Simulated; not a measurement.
# Competing hops of interstitial In in silicon, charge state +1

Consider interstitial In in silicon, charge state +1. In the lowest site run, In has taken a lattice site and the Si it pushed out is the interstitial next to it. These are PBE, PAW (plane waves to 420 eV) values and carry that method's errors.

64-site cell at the relaxed PBE lattice, a 2×2×2 k-point mesh shifted by half a step, smearing 0.01 eV, spin-restricted, no finite-size correction. Energies are static. The charge state is imposed; whether it is stable for some Fermi level was not computed. Sites that were not tried may lie lower.

Barriers: single points on a 3×3×3 k-point mesh shifted by half a step at the bands' geometries.

```json
[
 {"Route": "several atoms move together, Si the farthest", "Start site over the lowest site run (eV)": "0.00", "Hop (Å)": "1.41", "Forward barrier (eV)": "0.42", "Backward barrier (eV)": "0.42", "Neighbours at the start": "In at 2.44; 3 Si at 2.33 Å", "Neighbours at the saddle": "In at 2.52; 3 Si at 2.40, 2 Si at 2.96, Si at 2.96 Å", "Saddle order": "first order", "Forward, on the band's own sampling (eV)": "0.42"}
]
```

In the hop listed, In moves to the neighbouring lattice site and pushes out the Si there, while the first Si returns to the lattice. The neighbours given are those of the Si that is pushed out. Repeated alone, this hop only takes In back and forth between two sites, so its barrier is not that of long-range diffusion.

Paths come from CI-NEB runs.   A further band (several atoms move together, In the farthest, 2.25 Å) gave 0.67 eV forward on its own sampling, 1.11 eV above the lowest site run, but at one of its points the charge lies in the host's bands or the defect's levels are part-filled, so it is not taken as a result.

The whole set of runs took very roughly 2.4 core-hours.
